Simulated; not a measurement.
Structures of equal composition on the (0001) surface of hcp Ti: a layer of Mn in place of the second plane; a layer of Mn in place of the third plane. The slabs share one bottom face, and each structure is named by its start. These are constructed structures in small cells; real faces may alloy, dewet or reconstruct in larger ones, and not all known structures of the face are among them. Slabs of about 12 Å with all that they carry, Fermi-Dirac smearing of 0.1 eV. Bottom of the slabs: a bare face, its two planes held. Relaxed from the named starts with such symmetry as they have, on meshes of like density; energies extrapolated to zero smearing; no spin-orbit coupling, no U. Both ran with spin, each from a single start with 4 μB on Mn; other spin states weren't tried, and a lower one could change the order.

Method: PBE (plane waves to 420 eV, PAW).

Rank these by energy per 1x1 cell (lowest first), as PBE gives it.

a layer of Mn in place of the second plane (0.000 eV [spin start, Mn's moment nearly lost, no net moment]), a layer of Mn in place of the third plane (0.234 eV [spin, 3.8 μB a cell])
